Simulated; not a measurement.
A junction of SrTiO3 and SrSnO3 (cubic perovskite type) with the (001) plane, the lattice of KTaO3, plain interfaces has a valence offset of -0.41 eV and a conduction offset of -0.51 eV (SrSnO3 less SrTiO3; cell of 4/4 layers).

Plane-wave PAW runs of the program at 420 eV without spin–orbit coupling: superlattices relaxed at PBE give the line-up of the potential, and HSE06 the edges of the strained bulks, on coarser meshes and at the points of PBE's edges. Conduction edges are the lowest valleys, and lattices are PBE's, which mostly lie over measured ones. Materials are held in the type named, stable or not, and perovskites are cubic and untilted by symmetry.

The pair is picked from cases where an offset moves by 0.05 eV or more; larger jumps than 0.2 eV per 1 % of strain, or 0.6 eV, are left out as doubtful line-ups.

Task: How do they change on going to the lattice of SrTiO3, all else kept?

Result: The valence offset stays within 0.05 eV, at -0.38 eV, and the conduction offset moves by +0.36 eV to -0.15 eV.
